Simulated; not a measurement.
For Pd (model structure, started from the simple cubic type, Pm-3m, No. 221, 1 atoms in the cell), PBEsol (PAW) gives:

| Property | Result |
|---|---|
| lattice constant a | 2.566 Å |
| bulk modulus | 149 GPa |
| cohesive energy | 3.84 eV/atom |

**Question.** What does r²SCAN (plane waves, PAW) give for the same quantities?

**Answer.** 
- lattice constant a: 2.588 Å (rises by 0.9 %)
- bulk modulus: 137 GPa (falls by 8.1 %)
- cohesive energy: 3.60 eV/atom (drops by 0.24 eV/atom)

Changes are worked out from the printed values.

Unless a cell is named, each level is at its own relaxed cell (PBEsol 16.89, r²SCAN 17.33 Å³/atom).

The crystal itself was run without spin with r²SCAN; a magnetic state was not tried in these runs.

Caveats: the bulk modulus is −V dP/dV from two relaxed cells at ±2 % in volume (PBEsol, r²SCAN). The program's density-functional and Hartree–Fock values are scalar-relativistic unless marked +SOC, with PAW data made under PBE.

A model structure was made by putting elements into a prototype or built by hand; it is no filed structure, need not be a known phase, and can be a saddle point held by its symmetry.
